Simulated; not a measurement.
A stack in vacuum: 5 layers of AlN-ML, started at parallel, shifted by (1/3,2/3) (facing Al atop N, held by symmetry; AlN-ML a predicted or substrate-bound sheet, here free).

These are PBE+D3(BJ) (plane waves to 420 eV, PAW) values and carry that method's errors. No spin–orbit coupling; PBE gaps are too small against experiment. Its k-point mesh 12×12×1, Fermi–Dirac width 0.01 eV. A dipole correction is on.

**Question.** Predict its spacing and gap.

**Answer.** 
| Quantity | Result |
|---|---|
| gap between facing atomic planes | 1.99, 1.97, 1.97, 2.01 Å |
| step of the vacuum level across the stack (top less bottom) | +2.39 eV |
| bonding between the layers | chemical, by the spacing and the binding; the sheets are no longer the free ones |
| PBE gap over the mesh and listed points off it | closed |
